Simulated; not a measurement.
We consider Si (P6₃/mmc, No. 194, 4 atoms in the cell; start mp-165; another form than the element's usual one), described by dielectric-dependent PBEsol hybrid (plane waves, PAW).

Numerical settings: plane-wave cutoff 460 eV, 9×9×4 k mesh (along the axes of the cell as run), Fermi–Dirac smearing 0.01 eV, scalar-relativistic PAW data made under PBE.

Cell (relaxed with PBEsol):

```cif
data_Si4
_chemical_formula_sum 'Si4'
_space_group_name_H-M_alt 'P63/mmc'
_space_group_IT_number 194
_space_group_name_Hall '-P 6c 2c'
_cell_length_a 3.82469
_cell_length_b 3.82469
_cell_length_c 6.32397
_cell_angle_alpha 90.000
_cell_angle_beta 90.000
_cell_angle_gamma 120.000
loop_
_atom_site_label
_atom_site_type_symbol
_atom_site_symmetry_multiplicity
_atom_site_Wyckoff_symbol
_atom_site_fract_x
_atom_site_fract_y
_atom_site_fract_z
_atom_site_occupancy
Si1 Si 4 f 0.33333 0.66667 0.06300 1
```

Problem. Estimate the band gap and smallest direct gap on the k points sampled that the calculation returns.

Solution. 
- band gap: 0.65 eV (indirect)
- smallest direct gap on the k points sampled: 1.34 eV

Note: cell and atoms aren't relaxed at this level (pressure -0.3 GPa).

Computing time: around 2.3 core-minutes (rough).

A start named mp-… is a Materials Project structure, which need not be a measured phase.
